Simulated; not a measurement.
Rock-salt TaC was calculated with RPBE (PAW).

Total energies, extrapolated to zero smearing (they compare only within this program, potentials and cutoff):

```
system                  energy (eV/atom)
----------------------  ----------------
rock-salt TaC, relaxed        -5099.0864
bcc Ta                        -9944.8040
graphite                       -252.2591
```

**Question.** Work out the enthalpy of formation per atom.

**Answer.** ΔH_f ≈ ΔE = -5099.0864 − [1 × (-9944.8040) + 1 × (-252.2591)]/2 = -0.555 eV/atom (0 K, no vibrations). The reference value is -0.747 eV/atom (measured, 298 K, copied from a table, unchecked, no zero-point or thermal correction; as tabulated in Wang et al. (2021), doi:10.1038/s41598-021-94550-5), a difference of +0.192 eV/atom.

RPBE has no dispersion term and barely binds graphite's layers: the graphite cell relaxed to c = 9.74 Å, far longer than in real graphite, so the carbon reference lacks nearly all of the interlayer binding.

Spin–orbit coupling is left out; its size isn't shown.

The PAW data were made under PBE.
